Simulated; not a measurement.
## Hypothetical diamond Nb under a change: isotropic strain −0.75 %

Base system: Nb in the diamond structure (space group Fd-3m, No. 227; a = 5.914 Å; a hypothetical phase, not in the database extracts checked; relaxed with 0.1 eV smearing).

Now apply this change: the cell is scaled by 0.9925 in all directions, atoms relaxed at fixed cell.

Calculations: unnamed code, PBE, PAW, cutoff 420 eV, without spin-orbit coupling. Settings: 17×17×17 k-points, 0.1 eV Fermi–Dirac smearing.

The volume per atom decreases by 0.58 Å³ to 25.28 Å³ and the space group is still Fd-3m (No. 227). The shortest interatomic distance shrinks by 0.019 Å to 2.542 Å and the energy rises by 2.7 meV/atom. The band gap stays zero.

Cost of the whole job for the changed cell (relaxation, final SCF and bands): very roughly 14 core-seconds.

No phonon test of stability was made. The final runs are not spin-polarised. Nb has a high density of states at the Fermi level and may be magnetic at this level.
